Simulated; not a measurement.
A run: ZrSe2 with a change (uniaxial strain ε_yy = +1.61 %); plane-wave PAW DFT at the PBEsol-D3(BJ) level (420 eV), no spin-orbit coupling, earlier PAW set.

Input:

Input:
```yaml
crystal:
  lattice:
    - [3.6599706962, 0, 0]
    - [-1.8299853481, 3.2206586044, 0]
    - [0, 0, 5.8409127462]
  atoms:
    - { symbol: Zr, position: [0, 0, 0] }
    - { symbol: Se, position: [0.3333333333, 0.6666666667, 0.2753836225] }
    - { symbol: Se, position: [0.6666666667, 0.3333333333, 0.7246163775] }
basis: { ecutwfc: 420, ecutrho_ratio: 4, xc_grid: 2, fft_grid_basis: typed }
kpoints: { mp_grid: { grid: [18, 18, 10] } }
hamiltonian:
  xc: pbesol
  dispersion: d3bj
  pseudopotentials: { paw: { folder: ./paw }, kind: paw }
scf: { occupations: { method: fermi_dirac, width: 0.1 }, convergence: { dr2_threshold: 0.0000000003 } }
relax: { f_tol: 0.005, max_steps: 50 }
output: { forces: true, stress: true }
checkpoint: { write: state.ck, write_every: 1000 }
```

Output (explanatory and most iteration lines left out):

```
Relaxation: its limit of steps is 50 (relax.max_steps)
Pseudopotential: Zr, paw, valence charge 12
Pseudopotential: Se, paw, valence charge 16
Crystal: 3 atoms, lattice volume = 68.850 Å³
Basis set: ecut = 420 eV, 1359 PW (Γ), exchange–correlation on 50×50×80 points (8 copies of the dense FFT grid, shifted against one another)
Bands: 27, of which v1, the nominal top of the filled ones, is band 22 counted from 1 (21 counted from 0)
Symmetry: 4 space group operations
Space group: C2/m (ITA 12), of the structure as read, at distance tolerance 4.1e-5 Å
k-points: 866 of 3240
Functional: x = pbesol(κ = 0.804, μ = 0.12345679012345678), c = pbesol(β = 0.046)
SCF iter   1: F=—  HF=-14986.116673 eV  |F-HF|=—  |Δ(HF+E_count)|=         —  Δρ=9.70e-2  dr2=2.64e1  ethr=3.10e-3  ⟨swp⟩=5.7  Hψ=98846  notcnv=0
SCF iter   2: F=—  HF=-14983.930396 eV  |F-HF|=—  |Δ(HF+E_count)|=    2.19e0  Δρ=5.73e-2  dr2=1.04e1  ethr=3.10e-3  ⟨swp⟩=2.8  Hψ=36620  notcnv=0
SCF 1 converged in 13 iterations: F = -14982.311017 eV  dr2 = 1.52e-11
relax step   1: F+E_penalty+E_count = -14982.31101681 eV  Δ(F+E_penalty+E_count) = +0.000e0 eV  max|allowed force component| = 1.458e-1 eV/Å  Δτ_max = 0.0000 Å  (13 SCF iters, accepted)
Crystal: 3 atoms, lattice volume = 68.850 Å³
SCF iter   1: F=—  HF=-14982.304485 eV  |F-HF|=—  |Δ(HF+E_count)|=         —  Δρ=4.02e-3  dr2=7.63e-3  ethr=1.82e-5  ⟨swp⟩=1.5  Hψ=83623  notcnv=0
SCF iter   2: F=—  HF=-14982.302451 eV  |F-HF|=—  |Δ(HF+E_count)|=   2.03e-3  Δρ=2.01e-3  dr2=2.26e-3  ethr=1.73e-5  ⟨swp⟩=1.2  Hψ=23826  notcnv=0
SCF 2 converged in 10 iterations: F = -14982.301914 eV  dr2 = 6.00e-11
relax step   2: F+E_penalty+E_count = -14982.30191441 eV  Δ(F+E_penalty+E_count) = +9.102e-3 eV  max|allowed force component| = 3.575e-1 eV/Å  Δτ_max = 0.0473 Å  (10 SCF iters, rejected (line search))
Crystal: 3 atoms, lattice volume = 68.850 Å³
SCF iter   1: F=—  HF=-14982.314461 eV  |F-HF|=—  |Δ(HF+E_count)|=         —  Δρ=2.68e-3  dr2=3.28e-3  ethr=7.63e-5  ⟨swp⟩=3.5  Hψ=50173  notcnv=0
SCF iter   2: F=—  HF=-14982.313583 eV  |F-HF|=—  |Δ(HF+E_count)|=   8.78e-4  Δρ=1.32e-3  dr2=1.01e-3  ethr=7.47e-6  ⟨swp⟩=1.0  Hψ=30568  notcnv=0
SCF 3 converged in 10 iterations: F = -14982.313355 eV  dr2 = 4.01e-11
relax step   3: F+E_penalty+E_count = -14982.31335520 eV  Δ(F+E_penalty+E_count) = -2.338e-3 eV  max|allowed force component| = 1.020e-2 eV/Å  Δτ_max = 0.0162 Å  (10 SCF iters, accepted)
Crystal: 3 atoms, lattice volume = 68.850 Å³
SCF iter   1: F=—  HF=-14982.313360 eV  |F-HF|=—  |Δ(HF+E_count)|=         —  Δρ=1.28e-4  dr2=7.72e-6  ethr=1.67e-7  ⟨swp⟩=2.1  Hψ=43505  notcnv=0
SCF iter   2: F=—  HF=-14982.313363 eV  |F-HF|=—  |Δ(HF+E_count)|=   3.30e-6  Δρ=6.41e-5  dr2=2.31e-6  ethr=1.76e-8  ⟨swp⟩=1.0  Hψ=30312  notcnv=0
SCF 4 converged in 7 iterations: F = -14982.313362 eV  dr2 = 1.30e-10
relax step   4: F+E_penalty+E_count = -14982.31336202 eV  Δ(F+E_penalty+E_count) = -6.812e-6 eV  max|allowed force component| = 5.043e-3 eV/Å  Δτ_max = 0.0015 Å  (7 SCF iters, accepted)
Crystal: 3 atoms, lattice volume = 68.850 Å³
SCF iter   1: F=—  HF=-14982.313360 eV  |F-HF|=—  |Δ(HF+E_count)|=         —  Δρ=4.79e-5  dr2=1.05e-6  ethr=2.38e-8  ⟨swp⟩=2.0  Hψ=43211  notcnv=0
SCF iter   2: F=—  HF=-14982.313365 eV  |F-HF|=—  |Δ(HF+E_count)|=   4.83e-6  Δρ=2.43e-5  dr2=3.21e-7  ethr=2.38e-9  ⟨swp⟩=1.0  Hψ=30312  notcnv=0
SCF 5 converged in 6 iterations: F = -14982.313365 eV  dr2 = 6.75e-11
relax step   5: F+E_penalty+E_count = -14982.31336494 eV  Δ(F+E_penalty+E_count) = -2.928e-6 eV  max|allowed force component| = 4.401e-5 eV/Å  Δτ_max = 0.0005 Å  (6 SCF iters, accepted)
SCF converged after 6 iterations
Free energy (F): -14982.313365 eV
Internal energy: -14982.299888 eV  (E = F + TS)
E sigma→0 (E₀):  -14982.306626 eV
Entropy (-TS):   -0.013477 eV (-4.492 meV/atom)
Fermi energy:    10.171087 eV
  E_disp       = -1.219074  (pairwise vdW)
--- Forces (eV/Å), atoms counted from 1 ---
  atom   1  Zr     0.00000000     0.00000000     0.00000000
  atom   2  Se     0.00000000     0.00004401    -0.00003352
  atom   3  Se     0.00000000    -0.00004401     0.00003352
--- Stress (GPa, compression-positive) ---
       -0.352851       0.000000       0.000000
        0.000000      -1.819940      -0.090983
        0.000000      -0.090983      -0.251987
  P = ⅓ Tr σ = -0.8083 GPa (-8.083 kbar)
--- Relaxed structure (5 steps of the walk, 4 accepted, 0 SCFs on fresh bases) ---
  atoms:
    - { symbol: Zr, position: [0.0, 0.0, 0.0] }
    - { symbol: Se, position: [0.33191867338332237, 0.6638373467666449, 0.2731959369224266] }
    - { symbol: Se, position: [0.6680813266166774, 0.3361626532333549, 0.7268040630775734] }
```

No phonon test of stability was made. All final runs are without spin polarisation. The cell was made from ZrSe₂ in the CdI2 type structure (space group P-3m1, No. 164; layered, stacked along the Cartesian z axis) by this change: uniaxial strain ε_yy = +1.61 %.
